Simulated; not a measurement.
Consider a 16-atom cell of (Mg,Zn)Te started in the wurtzite structure, site fractions Mg 0.250, Zn 0.750, short-range order -0.11 among the nearest mixed sites of the first mixed sublattice (0 is random, a negative value favours unlike neighbours), space group Cc at the end. Its start:

```xyz
16
Lattice="-4.4203 0.0000 -7.3012 4.4193 0.0000 -7.3006 4.4198 -7.6556 0.0003" Properties=species:S:1:pos:R:3 pbc="T T T"
Mg    -0.0139    -2.5779   -10.9073
Zn     0.0085    -2.5773    -3.6099
Zn     2.2161    -6.3599   -10.9585
Zn     2.2067    -6.3521    -3.6071
Mg    -2.2235    -1.2499    -7.2570
Zn     2.2182    -1.2505    -7.2602
Zn    -0.0035    -5.1313    -7.2577
Zn     4.4262    -5.1235    -7.3079
Te     0.0592    -2.5935    -8.1284
Te     4.3575    -2.5911    -8.2186
Te     2.2061    -6.3006    -8.2679
Te     6.6347    -6.3740    -8.2124
Te     2.1478    -1.2367    -4.5683
Te     2.2689    -1.2343   -11.7787
Te     4.4162    -5.1828    -4.6173
Te     4.4246    -5.1094   -11.8630
```

Levels used, each named beside its values: PBE (plane waves to 420 eV, PAW); PBE with spin-orbit coupling (plane waves to 420 eV, PAW); HSE06 (plane waves to 420 eV, PAW). Geometries and values that name no level are of the first. Values not marked SOC have no spin–orbit coupling. Its k-point mesh 5×5×4, Fermi–Dirac width 0.01 eV. HSE06 ran on meshes of its own (3×3×3); its edges and gaps are taken over the mesh and over extra points off it, mostly where PBE has its edges.

Problem. Predict the alloy's volume, bond lengths and gap.

Solution. 
```
Item                                                                                              Value
---------------------------------------------------------  --------------------------------------------
volume per atom                                                                                30.73 Å³
Te–Zn bonds (within 1.22 times the sum of covalent radii)  2.690 Å on average, from 2.669 to 2.706 (24)
Mg–Te bonds (within 1.22 times the sum of covalent radii)   2.785 Å on average, from 2.773 to 2.793 (8)
PBE gap over the mesh and listed points off it                                                  1.26 eV
HSE06 gap (3×3×3 mesh)                                                                          2.21 eV
PBE+SOC gap over the mesh and listed points off it                                              0.99 eV
```
